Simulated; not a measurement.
Cost and result by functional for the adsorption energy of Cl on the 1x1 (01-12) surface of corundum (cut with top plane 2 O), one in a 1x1 cell, started at the site 'hollow Al', in the program (plane waves, PAW). Single points on the PBE structure, on one kind of machine; costs are rough ratios of the slab run's core time (references not counted) to the cheapest single point. r2SCAN's cost holds its higher cutoff (500 against 420 eV). Differences are taken against r2SCAN for comparison alone: no measured value is at hand, so the table doesn't rank accuracy. The points keep PBE's geometry, so the relaxation of a polaron and the settling of charge on one site are left out.

Host crystal: corundum, with a band gap (PBE, scalar-relativistic without spin-orbit coupling).

Model: 31-atom slab, 9.1 Å thick at the start under the adsorbate (thin: gaps and levels are the slab's own), 4x4x1 mesh, Fermi-Dirac 0.01 eV, dipole correction, 14 atoms held, the rest relaxed; no symmetry held; spin-polarised, ending with about 1.0 μB a cell; orders that need a larger cell were not tried, no spin-orbit, no U, no dispersion correction. At the end it is bonded to Al. In PBE it is, or lies within 0.03 eV of, the lowest of the starts that converged. These notes are the PBE run's. RPBE: The program's check for a lower electronic state was not made. r2SCAN: The program's check for a lower electronic state was not made. Adsorption energies are against ½ Cl2(g). A negative adsorption energy means that the adsorbate is more stable on the surface than in its reference.

| functional | relative cost | adsorption energy (eV) | less r2SCAN (eV) |
|---|---|---|---|
| RPBE | 1 | 0.16 | 0.23 |
| r2SCAN | 2 | -0.07 | 0.00 |
| PBE (the relaxed run's value) | – | 0.06 | 0.13 |

The values span 0.23 eV, while the single points' costs differ by a factor of roughly 2. Differences are of unrounded values.

The program is a quantum-chemistry and plane-wave code.
